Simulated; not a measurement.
Take Hf in the hcp (Mg type) structure (space group P6_3/mmc, No. 194; a = 3.159 Å, c = 5.000 Å) as the base.

The other end (x = 1) is Ta in the hcp (Mg type) structure (space group P6_3/mmc, No. 194; a model cell, its experimental status unchecked): 18.11 Å³/atom, gap zero; this end may not be an ambient phase.

Method: PBEsol (PAW; 420 eV plane waves; spin-orbit coupling left out).

For the base:

The shortest interatomic distance is 3.095 Å and the band gap is zero.

Modification: Ta replaces 50.0 % of the Hf, ordered in a cell of 8 atoms (starting symmetry Amm2) and fully relaxed.

Starting cell:

```xyz
8
Lattice="0.0000 0.0000 -4.8613 -3.0715 -5.3199 0.0000 -3.0715 5.3199 0.0000" Properties=species:S:1:pos:R:3 pbc="T T T"
Ta    -3.0715    -3.5466    -1.2153
Ta    -4.6072    -0.8867    -1.2153
Hf    -3.0715     1.7733    -1.2153
Ta    -1.5357    -0.8867    -1.2153
Ta    -4.6072     0.8867    -3.6460
Hf    -3.0715    -1.7733    -3.6460
Hf    -1.5357     0.8867    -3.6460
Hf    -3.0715     3.5466    -3.6460
```

**Question.** Predict the new mixing energy, shortest interatomic distance, deviation of the volume from the linear and band gap.

**Answer.** The mixing energy comes out as -0.02 eV/atom (to 0.01 eV only: unlike meshes or grids) (against an end that may be hypothetical); the shortest interatomic distance drops by 0.2651 Å (3.095 Å → 2.829 Å); the deviation of the volume from the linear (Vegard-type) interpolation amounts to -2.5 %; the band gap stays zero. On relaxing, the alloy leaves the hcp arrangement for a distorted bcc-like one, so these changes include a change of structure as well as the mixing.

Each cell is one ordered arrangement of few atoms, which overstates ordering effects compared with a random alloy. Stability against distortions was not tested. All final runs are without spin polarisation. Ta is bcc at room temperature and ambient pressure, so a negative mixing energy against hcp Ta doesn't show that the alloy is stable against separating into hcp Hf and bcc Ta.
